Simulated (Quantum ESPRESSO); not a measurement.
Worked example: self-consistent single point of GaSe (P6_3/mmc, 8 atoms in the cell) in Quantum ESPRESSO

Level of theory: PBE, PseudoDojo standard norm-conserving (PBE) pseudopotentials (plane waves; Quantum ESPRESSO).

The input file:

```fortran
&CONTROL
 calculation = 'scf'
 outdir = './tmp/'
 pseudo_dir = './'
 verbosity = 'high'
 tprnfor = .true.
 tstress = .true.
/
&SYSTEM
 ibrav = 0
 nat = 8
 ntyp = 2
 ecutwfc = 90
 occupations = 'smearing'
 smearing = 'fermi-dirac'
 degauss = 0.0036749
/
&ELECTRONS
 conv_thr = 1.0d-10
 mixing_beta = 0.5
/
ATOMIC_SPECIES
Ga    69.7230  Ga.upf
Se    78.9710  Se.upf
CELL_PARAMETERS {angstrom}
   3.698627534     0.000000000     0.000000000
  -1.849313767     3.203105404     0.000000000
   0.000000000     0.000000000    16.201708000
ATOMIC_POSITIONS {crystal}
Ga    0.333333333    0.666666667    0.176140000
Ga    0.666666667    0.333333333    0.823860000
Ga    0.666666667    0.333333333    0.676140000
Ga    0.333333333    0.666666667    0.323860000
Se    0.333333333    0.666666667    0.606130000
Se    0.666666667    0.333333333    0.393870000
Se    0.666666667    0.333333333    0.106130000
Se    0.333333333    0.666666667    0.893870000
K_POINTS {automatic}
4 4 1  0 0 0
```

Output, abridged:

```
     Message from routine setup:
     using ibrav=0 with symmetry is DISCOURAGED, use correct ibrav instead
     G-vector sticks info
     --------------------
     sticks:   dense  smooth     PW     G-vecs:    dense   smooth      PW
     Sum        1213    1213    337               149309   149309   21841

     bravais-lattice index     =            0
     lattice parameter (alat)  =       6.9894  a.u.
     unit-cell volume          =    1295.2966 (a.u.)^3
     number of atoms/cell      =            8
     number of atomic types    =            2
     number of electrons       =       116.00
     number of Kohn-Sham states=           70
     kinetic-energy cutoff     =      90.0000  Ry
     charge density cutoff     =     360.0000  Ry
     scf convergence threshold =      1.0E-10
     mixing beta               =       0.5000
     number of iterations used =            8  plain     mixing
     Exchange-correlation= PBE
                           (   1   4   3   4   0   0   0)

     crystal axes: (cart. coord. in units of alat)
               a(1) = (   1.000000   0.000000   0.000000 )
               a(2) = (  -0.500000   0.866025   0.000000 )
               a(3) = (   0.000000   0.000000   4.380465 )

     reciprocal axes: (cart. coord. in units 2 pi/alat)
               b(1) = (  1.000000  0.577350 -0.000000 )
               b(2) = (  0.000000  1.154701  0.000000 )
               b(3) = (  0.000000 -0.000000  0.228286 )

     ./Ga.upf
     Pseudo is Norm-conserving + core correction, Zval = 13.0
     Using radial grid of 1902 points,  6 beta functions with:

     ./Se.upf
     Pseudo is Norm-conserving + core correction, Zval = 16.0
     Using radial grid of 1214 points,  6 beta functions with:

     atomic species   valence    mass     pseudopotential
     Ga               13.00    69.72300     Ga( 1.00)
     Se               16.00    78.97100     Se( 1.00)

   [... lines left out ...]
     site n.     atom                  positions (cryst. coord.)
         1        Ga     tau(   1) = (  0.3333333  0.6666667  0.1761400  )
         2        Ga     tau(   2) = (  0.6666667  0.3333333  0.8238600  )
         3        Ga     tau(   3) = (  0.6666667  0.3333333  0.6761400  )
         4        Ga     tau(   4) = (  0.3333333  0.6666667  0.3238600  )
         5        Se     tau(   5) = (  0.3333333  0.6666667  0.6061300  )
         6        Se     tau(   6) = (  0.6666667  0.3333333  0.3938700  )
         7        Se     tau(   7) = (  0.6666667  0.3333333  0.1061300  )
         8        Se     tau(   8) = (  0.3333333  0.6666667  0.8938700  )

     number of k points=     4  Fermi-Dirac smearing, width (Ry)=  0.0037
                       cart. coord. in units 2pi/alat
        k(    1) = (   0.0000000   0.0000000   0.0000000), wk =   0.1250000
        k(    2) = (   0.0000000   0.2886751   0.0000000), wk =   0.7500000
        k(    3) = (   0.0000000  -0.5773503   0.0000000), wk =   0.3750000
        k(    4) = (   0.2500000   0.4330127   0.0000000), wk =   0.7500000

     Dense  grid:   149309 G-vectors     FFT dimensions: (  45,  45, 192)

     Initial potential from superposition of free atoms

     starting charge     115.9890, renormalised to     116.0000
     Self-consistent Calculation

     iteration #  1     ecut=    90.00 Ry     beta= 0.50
     Davidson diagonalization with overlap

---- Real-time Memory Report at c_bands before calling an iterative solver
           252 MiB given to the printing process from OS
           212 MiB allocation reported by mallinfo(arena+hblkhd)
------------------
     ethr =  1.00E-02,  avg # of iterations =  4.0

     Threshold (ethr) on eigenvalues was too large:
     Diagonalizing with lowered threshold

     Davidson diagonalization with overlap

---- Real-time Memory Report at c_bands before calling an iterative solver
           320 MiB given to the printing process from OS
           228 MiB allocation reported by mallinfo(arena+hblkhd)
------------------
     ethr =  1.47E-04,  avg # of iterations =  6.2

     total energy              =   -1581.94723775 Ry
     estimated scf accuracy    <       0.17030785 Ry

     iteration #  2     ecut=    90.00 Ry     beta= 0.50
     Davidson diagonalization with overlap

   [... rest of iteration # 2 and start of iteration # 3 left out ...]
------------------
     ethr =  2.43E-05,  avg # of iterations =  4.0

     total energy              =   -1581.96506763 Ry
     estimated scf accuracy    <       0.02107991 Ry

   [... 6 blocks of this kind left out ...]

     iteration # 10     ecut=    90.00 Ry     beta= 0.50
     Davidson diagonalization with overlap

---- Real-time Memory Report at c_bands before calling an iterative solver
           367 MiB given to the printing process from OS
           309 MiB allocation reported by mallinfo(arena+hblkhd)
------------------
     ethr =  2.42E-12,  avg # of iterations =  2.8

     total energy              =   -1581.96907014 Ry
     estimated scf accuracy    <          8.0E-10 Ry

     iteration # 11     ecut=    90.00 Ry     beta= 0.50
     Davidson diagonalization with overlap

---- Real-time Memory Report at c_bands before calling an iterative solver
           370 MiB given to the printing process from OS
           309 MiB allocation reported by mallinfo(arena+hblkhd)
------------------
     ethr =  6.94E-13,  avg # of iterations =  2.0
     End of self-consistent calculation

          k = 0.0000 0.0000 0.0000 ( 18681 PWs)   bands (ev):

   -39.4608 -39.4608 -39.4608 -39.4608 -39.4607 -39.4607 -39.4607 -39.4607
   -39.3985 -39.3985 -39.3984 -39.3984 -39.3984 -39.3984 -39.3984 -39.3984
   -39.3776 -39.3776 -39.3776 -39.3775  -6.9462  -6.9451  -6.7847  -6.7847
    -6.7846  -6.7846  -6.7033  -6.7033  -6.7033  -6.7033  -6.6992  -6.6992
    -6.6991  -6.6991  -6.6173  -6.6036  -6.5449  -6.5449  -6.5448  -6.5448
    -6.1645  -6.0403  -5.8631  -5.7338   1.1460   1.4702   3.6857   4.6404
     6.8502   6.9238   6.9238   7.0002   7.0002   7.0681   7.0681   7.1493
     7.1493   8.2923   9.6041  10.3556  10.6872  10.7980  12.3806  12.3806
    12.4415  12.4415  13.7896  13.7896  13.9192  13.9192

     occupation numbers
     1.0000   1.0000   1.0000   1.0000   1.0000   1.0000   1.0000   1.0000
     1.0000   1.0000   1.0000   1.0000   1.0000   1.0000   1.0000   1.0000
     1.0000   1.0000   1.0000   1.0000   1.0000   1.0000   1.0000   1.0000
     1.0000   1.0000   1.0000   1.0000   1.0000   1.0000   1.0000   1.0000
     1.0000   1.0000   1.0000   1.0000   1.0000   1.0000   1.0000   1.0000
     1.0000   1.0000   1.0000   1.0000   1.0000   1.0000   1.0000   1.0000
     1.0000   1.0000   1.0000   1.0000   1.0000   1.0000   1.0000   1.0000
     1.0000   1.0000   0.0000   0.0000   0.0000   0.0000   0.0000   0.0000
     0.0000   0.0000   0.0000   0.0000   0.0000   0.0000

          k = 0.0000 0.2887 0.0000 ( 18702 PWs)   bands (ev):

   -39.4607 -39.4607 -39.4607 -39.4607 -39.4603 -39.4603 -39.4603 -39.4603
   -39.3986 -39.3986 -39.3985 -39.3985 -39.3985 -39.3985 -39.3984 -39.3984
   -39.3774 -39.3773 -39.3773 -39.3773  -6.9835  -6.9779  -6.8888  -6.8861
    -6.8789  -6.8698  -6.7837  -6.7836  -6.7180  -6.7179  -6.6800  -6.6800
    -6.6735  -6.6735  -6.5924  -6.5913  -6.5488  -6.5487  -6.4652  -6.4651
    -5.4385  -5.3333  -5.2246  -5.1080   1.4201   1.5163   3.3213   3.4082
     4.1785   4.5264   4.7979   5.8455   6.0710   6.1755   6.3021   6.4208
     7.2282   7.6330  10.2078  10.6684  10.8559  10.9595  12.8263  12.8407
   [... lines left out ...]
     the Fermi energy is     8.9319 ev
!    total energy              =   -1581.96907014 Ry
   [... lines left out ...]

     The total energy is F=E-TS. E is the sum of the following terms:
     one-electron contribution =    -936.22572256 Ry
     hartree contribution      =     525.67574797 Ry
     xc contribution           =    -361.49170621 Ry
     ewald contribution        =    -809.92738931 Ry

     convergence has been achieved in  11 iterations

     Forces acting on atoms (cartesian axes, Ry/au):

     atom    1 type  1   force =     0.00000000    0.00000000    0.00849373
     atom    2 type  1   force =    -0.00000000    0.00000000   -0.00849373
     atom    3 type  1   force =     0.00000000   -0.00000000    0.00849373
     atom    4 type  1   force =     0.00000000    0.00000000   -0.00849373
     atom    5 type  2   force =     0.00000000   -0.00000000   -0.02709071
     atom    6 type  2   force =    -0.00000000    0.00000000    0.02709071
     atom    7 type  2   force =    -0.00000000   -0.00000000   -0.02709071
     atom    8 type  2   force =     0.00000000   -0.00000000    0.02709071

     Total force =     0.056782     Total SCF correction =     0.000027

          total   stress  (Ry/bohr**3)                   (kbar)     P=       67.24
   0.00048728   0.00000000   0.00000000           71.68        0.00        0.00
   0.00000000   0.00048728   0.00000000            0.00       71.68        0.00
   0.00000000   0.00000000   0.00039679            0.00        0.00       58.37

   JOB DONE.
```

The run converged in 11 iterations.

The starting cell comes from a database of computed structures (which also holds hypothetical and non-ambient phases and stackings), without a prior relaxation at this level. Its lattice was rescaled by a random factor within 2.5 % of one. With a pressure of about 7 GPa the cell is away from its equilibrium volume at this level.

Cost on one core of a shared machine: roughly 90 s.
